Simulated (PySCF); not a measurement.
PySCF 2.14.0, PBE/def2-svp, df: Cd(OMe)2(OH2)2 (C[O][Cd](<-[OH2])(<-[OH2])[O]C), 17 atoms. The geometry is a generated start, not checked to be a minimum at this level.

```
Item                                                Result
-------------------------  -------------------------------
task                                                energy
method                                                 pbe
basis                                             def2-svp
two-electron scheme                        density fitting
mol.max_memory                                     3000 MB
mf.max_cycle                                           100
mf.init_guess                              minao (default)
mf.DIIS                                    CDIIS (default)
mf.diis_space                                  8 (default)
mf.conv_tol                                1e-09 (default)
mf.grids.level                                 3 (default)
effective core potentials  those of the basis set, past Kr
basis functions                                        165
grid points                                         205040
```

```xyz
17

Cd    -0.4367     0.5976     0.5942
O     -1.3764    -0.8517    -0.3946
C     -2.7503    -1.1035    -0.3646
H     -3.3493    -0.2486    -0.7125
H     -2.9368    -1.9448    -1.0441
H     -3.1000    -1.3932     0.6398
O      1.5843     0.5221     0.1162
C      1.8728    -0.0319    -1.1369
H      1.5393     0.6231    -1.9555
H      2.9615    -0.1524    -1.2170
H      1.4030    -1.0187    -1.2657
O      0.4598     2.8963     0.2958
H      1.1624     2.2231     0.1089
H      0.8035     3.4414     1.0102
O      0.5791    -1.0093     2.1017
H      1.3019    -0.7041     1.5074
H      0.2818    -1.8454     1.7166
```

Charge 0 and multiplicity 1 are set for this test and not shown to be the ground state.

One run each on 2 threads, 1 BLAS thread. Values of level_shift (Hartree) tried: 0 (default), 0.1, 0.3, 1.

Q: Which value of level_shift (Hartree) needs the fewest Fock builds, and what happens away from it?

A: Fewest Fock builds: 0 (default) with 16. The count rises to 81 at 1. All converge to one solution.

```json
[
 {"level_shift (Hartree)": "0 (default)", "Fock builds": "16", "end": "same solution"},
 {"level_shift (Hartree)": "0.1", "Fock builds": "18", "end": "same solution"},
 {"level_shift (Hartree)": "0.3", "Fock builds": "32", "end": "same solution"},
 {"level_shift (Hartree)": "1", "Fock builds": "81", "end": "same solution"}
]
```
